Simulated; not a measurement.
Starting geometry of a relaxation of a model of amorphous Hf18O36Cu, as a machine-learned potential (CHGNet) left it. It is a model cell: composition and starting density were chosen by hand, and all elements were melted together.

```xyz
55
Lattice="8.9214 0.0000 0.0000 0.0000 8.9214 0.0000 0.0000 0.0000 8.9214" Properties=species:S:1:pos:R:3 pbc="T T T"
Hf     0.2027     5.4300     4.2224
Hf     0.1438     4.0937     1.0822
Hf     6.0391     8.3055     5.0239
Hf     7.4438     1.1964     2.1652
Hf     3.8226     2.9125     0.7402
Hf     4.0809     0.1555     2.4336
Hf     3.8561     1.1786     6.3518
Hf     0.9619     7.4369     0.8966
Hf     5.9725     8.6198     8.5390
Hf     6.1389     6.2918     1.7202
Hf     1.6326     2.4968     4.1307
Hf     1.7014     4.0637     7.2875
Hf     6.6987     2.6845     7.3001
Hf     1.6381     7.6721     6.2895
Hf     7.7275     5.8098     7.6849
Hf     5.7488     3.8565     3.8852
Hf     3.3061     5.9522     3.4332
Hf     4.4432     5.8709     7.1184
O      4.6329     4.8638     2.1568
O      7.1341     1.3851     0.0753
O      6.5616     2.8535     5.3181
O      8.5170     3.6327     7.8504
O      4.4781     5.0975     4.9404
O      2.4396     5.7847     6.5119
O      7.1002     5.3194     3.5629
O      4.6994     2.4345     7.8053
O      7.1866     4.8457     0.7781
O      5.7050     2.3905     2.4126
O      6.0804     8.5168     1.7742
O      8.7433     6.4726     6.0068
O      0.1700     0.0238     1.8839
O      1.7314     0.6001     5.2591
O      0.3861     5.8071     2.1522
O      0.5183     3.8146     5.3608
O      8.8178     2.7589     2.6754
O      7.4734     0.2256     4.0384
O      6.2459     7.1307     6.7169
O      4.9569     7.2792     3.5318
O      4.5482     0.7157     4.5037
O      3.7131     8.0352     6.6286
O      2.7762     2.8293     5.9178
O      4.2052     0.7782     0.5139
O      1.6934     6.8827     4.2858
O      1.8105     3.0498     0.3032
O      2.8202     7.5158     1.9334
O      1.2810     8.3189     8.0954
O      7.6247     7.3377     0.1261
O      6.1196     4.6530     7.2358
O      2.9407     1.8887     2.6004
O      0.7817     5.6193     8.5879
O      3.5423     4.5414     8.3515
O      2.0555     4.3727     3.4125
O      5.9605     0.6966     6.6788
O      5.0338     6.7899     0.0624
Cu     0.6492     8.7865     3.7679
```

These are PBE, scalar-relativistic without spin-orbit coupling (plane waves to 420 eV, PAW) values and carry that method's errors. Sampling: the zone centre alone; Fermi-Dirac width 0.02 eV; collinear spin, started from a total moment of 1 μB (at the end a net moment of 1.0 μB). The cell may change its volume and shape.

Bonds are counted up to Hf-Hf 3.34 Å, Hf-O 2.68 Å, Hf-Cu 3.12 Å, O-O 1.58 Å, O-Cu 2.38 Å, Cu-Cu 2.90 Å. Two cations that share two anions don't count as bonded, nor two that share one unless they lie closer than Hf-Hf 3.25 Å, Hf-Cu 3.04 Å, Cu-Cu 2.82 Å.

Task: What does the relaxation do?

Result: The energy falls by 37 meV/atom in 37 steps, and the largest force component goes from 0.52 to 0.010 eV/Å. The run converged. The volume changes by -1.2 %, to 701.8 Å³ (the energy change holds a step of up to some meV/atom where a fresh plane-wave basis is taken at the new cell). Stress components of up to 0.0 GPa stay. Mean coordination at one set of cut-offs (metal atoms count anions alone where O, N, F or Cl are present): Hf 6.22 to 6.39, O 3.22 to 3.31, Cu 4.00 to 4.00.

Task: How do the atoms move (Å, apart from the cell's own change and a common shift)?

Result: 
```tsv
atom	dx	dy	dz
O21	-0.86	-0.30	0.08
O40	0.13	0.53	0.32
O19	-0.47	-0.41	0.12
O39	0.21	-0.55	-0.05
O33	-0.48	0.35	0.02
O53	0.55	-0.21	-0.04
Hf7	0.31	0.27	-0.42
Hf3	0.47	-0.27	-0.04
Cu55	-0.31	-0.34	0.23
Hf10	0.48	0.13	0.02
O38	0.18	-0.30	-0.35
Hf14	0.33	0.37	0.07
O52	-0.33	0.15	-0.33
O26	0.21	-0.35	0.06
O24	0.00	0.26	0.30
O36	0.14	0.30	0.19
O30	-0.36	0.10	-0.04
O32	0.23	0.22	-0.11
O49	0.15	-0.05	0.29
O25	-0.05	-0.30	0.02
O51	0.17	-0.24	-0.05
O37	-0.26	-0.15	-0.01
Hf8	-0.20	0.19	-0.11
Hf9	-0.26	0.06	-0.10
O41	0.11	0.25	-0.06
O46	-0.21	0.16	-0.09
Hf13	0.16	-0.20	0.07
O48	0.03	-0.20	-0.14
Hf1	-0.11	0.21	0.02
Hf6	0.04	-0.23	-0.03
O23	-0.17	0.14	0.00
O34	0.07	0.19	-0.03
O42	-0.17	-0.05	0.09
O31	0.09	0.14	0.11
Hf18	0.03	-0.18	0.07
Hf16	-0.19	0.01	-0.01
Hf2	0.13	0.07	0.09
O22	0.10	-0.06	-0.12
O27	0.05	-0.12	-0.11
O45	-0.17	-0.04	0.00
Hf17	-0.08	-0.01	-0.14
Hf5	0.09	-0.11	0.07
O43	0.00	0.09	0.13
Hf12	0.04	0.12	0.04
Hf15	-0.08	-0.07	-0.07
O44	0.08	0.08	0.02
O28	0.03	0.07	-0.08
Hf4	0.02	0.06	0.09
Hf11	0.01	0.08	-0.08
O29	0.07	0.08	-0.01
O20	0.04	0.00	0.09
O50	-0.03	0.02	0.08
O47	-0.04	0.03	-0.06
O54	0.04	-0.05	0.04
O35	0.00	0.03	-0.04
```
